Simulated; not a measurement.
SnO₂ (P4_2/mnm), r2SCAN, rigid bands: Condition of this run: functional r2SCAN on the same cell. band gap 1.68 eV, N_c = 2.39e18 cm⁻³ and N_v = 4.74e19 cm⁻³ at 300 K, conductivity masses along x (a = (4.77, 0.00, 0.00) Å; b = (0.00, 4.77, 0.00) Å; c = (0.00, 0.00, 3.21) Å) of 0.233 mₑ (electrons) and 1.47 mₑ (holes). Take k_BT = 0.02585 eV.

What thermal injection velocity √(2k_BT/πm) limits a ballistic channel along the direction named?

1.11e7 cm/s for electrons and 4.44e6 cm/s for holes, a ratio of √(m_h/m_e) = 2.51, for dilute carriers.

Find the intrinsic carrier density and the intrinsic Fermi level.

n_i = √(N_c N_v) exp(−E_g/2k_BT) = 1.06e19 × exp(−32.49) = 8.2e4 cm⁻³. The level lies (k_BT/2) ln(N_v/N_c) = 39 meV from mid-gap (positive towards the conduction band). Each 0.1 eV added to the gap lowers n_i by a factor of 6.9.

What built-in voltage has an abrupt junction with N_A = 1e17 and N_D = 1e17 cm⁻³, all dopants ionised?

V_bi = E_g/e − (k_BT/e) ln(N_c N_v/(N_A N_D)) = 1.68 − 0.02585 × 9.34 = 1.44 V. It follows the computed gap one for one.

Rigid, parabolic bands with the computed gap; masses take one relaxation time for all states. Spin-orbit coupling is left out; where it splits the top of the valence band, N_v and the p-type Seebeck coefficient come out somewhat high without it. Geometry: cell and atoms relaxed with PBEsol.
